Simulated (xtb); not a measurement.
xtb 6.7.1, GFN2-xTB: Al2(mu-H)2(OH)4 ([OH][AlH][OH].[OH][AlH][OH]), 12 atoms. The geometry is a generated start, not checked to be a minimum at this level.

```
Property                                                                                                        Value
------------------------  -------------------------------------------------------------------------------------------
method                                                                                                       GFN2-xTB
--acc                                                                                                     1 (default)
--etemp (K)                                                                                             300 (default)
detailed input (--input)  none: ANC optimiser, Lindh (1995) Hessian, microcycle=20, maxdispl=1.0, hlow=0.01 (default)
basis functions                                                                                                    42
valence electrons                                                                                                  36
```

```xyz
12

Al     1.2679    -0.0935    -0.0242
Al    -1.2729     0.0927     0.0364
H     -0.0783     1.2385     0.0393
O      2.0277     0.0021     1.4215
H      2.4060     0.0825     2.2836
O      1.9358     0.0074    -1.5150
H      2.2109     0.0128    -2.4172
H      0.0738    -1.2366     0.0042
O     -1.9765    -0.0471     1.5064
H     -2.2604    -0.1135     2.4047
O     -2.0033     0.0336    -1.4270
H     -2.3309     0.0210    -2.3128
```

The structure is relaxed from this start with --opt LEVEL for the levels crude, sloppy, loose, lax, normal, tight, vtight, extreme, once each. Up to the end of the extreme run atoms move by at most 0.20 Å along an axis.

### Question
Choose the cheapest level whose final energy lies within 1 meV of that of extreme.

### Answer
normal: 19 cycles against 32, ending 0.093 meV above.

```
level    cycles  energy above the extreme run (meV)  gradient norm (eV/Å)
-------  ------  ----------------------------------  --------------------
crude         1                                  11                  0.12
sloppy        1                                  11                  0.12
loose         1                                  11                  0.12
lax           1                                  11                  0.12
normal       19                               0.093                 0.022
tight        21                               0.054                 0.014
vtight       31                          under 0.01                0.0018
extreme      32                                   —                0.0018
```
